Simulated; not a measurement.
## A computed series for AlN: thickness series

Consider AlN in the zinc blende structure (space group F-43m, No. 216).

```xyz
2
Lattice="0.0000 2.2016 2.2016 2.2016 0.0000 2.2016 2.2016 2.2016 0.0000" Properties=species:S:1:pos:R:3 pbc="T T T"
N      3.3024     3.3024     3.3024
Al     0.0000     0.0000     0.0000
```

Cartesian axes are those of the cell as printed.

Free-standing slabs (2 atom(s) a layer) normal to [110] with 15 Å of vacuum; in-plane cell held at bulk.

Method: PBE (plane waves to 420 eV, PAW, scalar-relativistic without spin-orbit coupling).

Notes on the quantities. excess energy per area of both faces: slab less bulk energy over the cell's area: twice a surface energy.

```tsv
variant	excess energy per area of both faces	thickness between the outermost nuclei	band gap
base	–	–	3.31 eV
1 layer	–	–	1.21 eV
2 layers	3.53 J/m²	1.46 Å	2.86 eV
3 layers	4.62 J/m²	3.11 Å	1.59 eV
4 layers	?	4.64 Å	?
5 layers	4.46 J/m²	6.20 Å	2.28 eV
6 layers	4.45 J/m²	7.76 Å	2.57 eV
7 layers	4.45 J/m²	9.32 Å	2.53 eV
```

Problem. Complete the table.

Solution. 
- 4 layers, excess energy per area of both faces: 4.40 J/m²
- 4 layers, band gap: 2.45 eV

The excess energy carries the mismatch between the slab's and the bulk's meshes. Stability against distortions was not tested. This is not the structure that AlN has at room temperature and ambient pressure.

The program is a code for electronic structure.
